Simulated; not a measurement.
A periodic model of amorphous Si₂₄O₄₇F₂:

```yaml
crystal:
  lattice:
    - [10.11941, -0.08996, -0.01619]
    - [-0.08996, 10.15290, 0.02350]
    - [-0.01619, 0.02350, 10.25344]
  atoms:
    - { symbol: Si, position: [0.39049, 0.65802, 0.10721] }
    - { symbol: Si, position: [0.09368, 0.07110, 0.52952] }
    - { symbol: Si, position: [0.35546, 0.12806, 0.28526] }
    - { symbol: Si, position: [0.66489, 0.32751, 0.94155] }
    - { symbol: Si, position: [0.45317, 0.11098, 0.83529] }
    - { symbol: Si, position: [0.91619, 0.46042, 0.27494] }
    - { symbol: Si, position: [0.74589, 0.58337, 0.78360] }
    - { symbol: Si, position: [0.48010, 0.37979, 0.15363] }
    - { symbol: Si, position: [0.24488, 0.56512, 0.86941] }
    - { symbol: Si, position: [0.58447, 0.72345, 0.56735] }
    - { symbol: Si, position: [0.29299, 0.60631, 0.57729] }
    - { symbol: Si, position: [0.79352, 0.69702, 0.34243] }
    - { symbol: Si, position: [0.89953, 0.40921, 0.58509] }
    - { symbol: Si, position: [0.96468, 0.93382, 0.72111] }
    - { symbol: Si, position: [0.26059, 0.29389, 0.95481] }
    - { symbol: Si, position: [0.81104, 0.12707, 0.57640] }
    - { symbol: Si, position: [0.75368, 0.94089, 0.16113] }
    - { symbol: Si, position: [0.10907, 0.27607, 0.22578] }
    - { symbol: Si, position: [0.05827, 0.78637, 0.48999] }
    - { symbol: Si, position: [0.09702, 0.65021, 0.10515] }
    - { symbol: Si, position: [0.89297, 0.79223, 0.96548] }
    - { symbol: Si, position: [0.17830, 0.35049, 0.50466] }
    - { symbol: Si, position: [0.48311, 0.95218, 0.08365] }
    - { symbol: Si, position: [0.52447, 0.03450, 0.53895] }
    - { symbol: O, position: [0.47463, 0.97906, 0.92634] }
    - { symbol: O, position: [0.43377, 0.27293, 0.26659] }
    - { symbol: O, position: [0.45806, 0.53624, 0.19075] }
    - { symbol: O, position: [0.81532, 0.27819, 0.63018] }
    - { symbol: O, position: [0.69078, 0.67040, 0.46173] }
    - { symbol: O, position: [0.15792, 0.37547, 0.34761] }
    - { symbol: O, position: [0.20190, 0.19248, 0.52642] }
    - { symbol: O, position: [0.94639, 0.73164, 0.38823] }
    - { symbol: O, position: [0.64098, 0.68098, 0.71142] }
    - { symbol: O, position: [0.14781, 0.28454, 0.06949] }
    - { symbol: O, position: [0.24258, 0.69277, 0.16271] }
    - { symbol: O, position: [0.97878, 0.88782, 0.86991] }
    - { symbol: O, position: [0.08609, 0.03515, 0.68581] }
    - { symbol: O, position: [0.84919, 0.52694, 0.67684] }
    - { symbol: O, position: [0.94743, 0.30693, 0.22705] }
    - { symbol: O, position: [0.56964, 0.21925, 0.86971] }
    - { symbol: O, position: [0.36825, 0.02942, 0.16065] }
    - { symbol: O, position: [0.46143, 0.07978, 0.67923] }
    - { symbol: O, position: [0.61638, 0.01918, 0.14889] }
    - { symbol: O, position: [0.47896, 0.79348, 0.11360] }
    - { symbol: O, position: [0.22690, 0.40669, 0.84698] }
    - { symbol: O, position: [0.73935, 0.82807, 0.27124] }
    - { symbol: O, position: [0.19122, 0.14464, 0.27592] }
    - { symbol: O, position: [0.97906, 0.80361, 0.62831] }
    - { symbol: O, position: [0.77088, 0.87753, 0.01789] }
    - { symbol: O, position: [0.37450, 0.61243, 0.95476] }
    - { symbol: O, position: [0.29911, 0.44790, 0.54822] }
    - { symbol: O, position: [0.44002, 0.65735, 0.54073] }
    - { symbol: O, position: [0.25667, 0.63657, 0.72896] }
    - { symbol: O, position: [0.17726, 0.67972, 0.49343] }
    - { symbol: O, position: [0.11508, 0.60646, 0.95275] }
    - { symbol: O, position: [0.30494, 0.16383, 0.87404] }
    - { symbol: O, position: [0.66532, 0.46401, 0.85729] }
    - { symbol: O, position: [0.62892, 0.35448, 0.09602] }
    - { symbol: O, position: [0.98631, 0.76427, 0.09307] }
    - { symbol: O, position: [0.82635, 0.01278, 0.69037] }
    - { symbol: O, position: [0.04006, 0.53555, 0.19974] }
    - { symbol: O, position: [0.88529, 0.44508, 0.43115] }
    - { symbol: O, position: [0.79636, 0.56746, 0.24433] }
    - { symbol: O, position: [0.66651, 0.10926, 0.50675] }
    - { symbol: O, position: [0.39074, 0.34958, 0.02736] }
    - { symbol: O, position: [0.83217, 0.66383, 0.89237] }
    - { symbol: O, position: [0.05740, 0.38881, 0.60197] }
    - { symbol: O, position: [0.12455, 0.93226, 0.45313] }
    - { symbol: O, position: [0.94311, 0.11474, 0.48201] }
    - { symbol: O, position: [0.56078, 0.88015, 0.55304] }
    - { symbol: O, position: [0.42036, 0.06295, 0.41815] }
    - { symbol: F, position: [0.87126, 0.03924, 0.19706] }
    - { symbol: F, position: [0.81065, 0.27121, 0.94358] }
```

Methods: PBE, scalar-relativistic without spin-orbit coupling; r2SCAN, scalar-relativistic without spin-orbit coupling; HSE06, scalar-relativistic without spin-orbit coupling. Neutral PBE cell, which sets geometry, pressure and energy: sampling: a 2×2×2 Γ-centred mesh; Fermi-Dirac width 0.02 eV; no spin polarisation. Exact exchange is cut at the faces of this 10 Å cell, which leaves hybrid gaps a finite-size error.

It comes from a melt-quench run on a machine-learned potential (CHGNet), relaxed afterwards by DFT. O and F atoms were pushed apart under 1.9 Å during the dynamics, to hinder bonds among them. The hot cell started wider than the set density and was brought back towards it in steps. It is the lowest in DFT energy of 2 quenches. It is a model cell: composition and starting density were chosen by hand, and all elements were melted together. No dispersion term was used. Its density started from a set value of 2.21 and ended at 2.31 g/cm³. The simulated quench (nominally 480 K/ps over its main leg) is rapid and tends to freeze in more defects than a deposited or slowly cooled glass has. Values belong to this one cell and scatter from quench to quench. Volume and shape were free in the relaxation.

Q: Give the pressure, the energy against reference phases and the spacing of the highest filled and lowest empty levels.

A: 
The pressure on a 2×2×2 Γ-centred mesh comes out as 0.00 GPa and the largest force and stress component on that mesh (the relaxation ran on the zone centre alone) comes out as 0.03 eV/Å and 0.0 GPa. The energy relative to alpha cristobalite + SiF4 (I-43m) (lowest mix at this level among the phases computed, not always the ambient ones) comes out as 0.099 eV/atom and the level gap on a 2×2×2 Γ-centred mesh (PBE) comes out as 5.21 eV. The level gap at the zone centre (PBE) is 5.23 eV and the level gap at the zone centre (r2SCAN) comes out as 5.93 eV. The level gap at the zone centre (HSE06) is 7.09 eV and the distance between the nearest levels spread over more than a fifth of the atoms or a third of the atoms of their main element (six at least) (PBE, zone centre) is 5.27 eV.

Q: At PBE and the zone centre, how localised are the states just below and above the Fermi level (participation number: the atoms over which a state spreads)?

A: The highest filled state is spread over 9.2 atoms' worth, largest on O47, with weights by element (charge in smoothed Voronoi cells) O 0.96, Si 0.04, F 0.00. The lowest empty state is spread over 62.7 atoms' worth, largest on Si18, with weights by element (charge in smoothed Voronoi cells) O 0.66, Si 0.31, F 0.03.

At PBE the levels at the filled edge of the gap are localised (band-tail or defect states).

Neighbours within Si-Si 2.60 Å, Si-O 1.90 Å, Si-F 2.02 Å, O-O 1.58 Å, O-F 1.48 Å, F-F 1.37 Å count as bonded. Two cations that share two anions don't count as bonded, nor two that share one unless they lie closer than Si-Si 2.38 Å.

Added carriers, by PBE, scalar-relativistic without spin-orbit coupling run with an electronic-structure code on the zone centre alone. Charged cells keep the cell fixed and stand in a uniform background, with no image correction, at a width of 0.01 eV; where the count is odd the moment is locked at 1 μB, unless the neutral cell bore moments. Each starts from the undistorted neutral geometry alone. PBE's self-interaction favours spread-out carriers, so it can miss traps that a hybrid finds.

Q: What happens at PBE when the cell takes an extra electron and the atoms relax?

A: Relaxation lowers the charged cell by 0.04 eV. The largest moves are Si6 0.09 Å, O63 0.06 Å, Si18 0.06 Å, O62 0.05 Å. The level that holds the added charge spreads over 52.9 atoms' worth, most on Si6 (weight 0.06): a carrier spread over the cell. No bond crosses its cut-off with a change of over 0.15 Å. Made neutral again at that geometry, the cell lies +0.07 eV from the neutral start.

Q: What happens at PBE when the cell takes a hole and the atoms relax?

A: Relaxation lowers the charged cell by 0.05 eV. The largest moves are O34 0.09 Å, O49 0.09 Å, O65 0.08 Å, F72 0.07 Å. The level that was emptied spreads over 10.6 atoms' worth, most on O47 (weight 0.22): a partly localised carrier. No bond crosses its cut-off with a change of over 0.15 Å. Made neutral again at that geometry, the cell lies +0.10 eV from the neutral start.
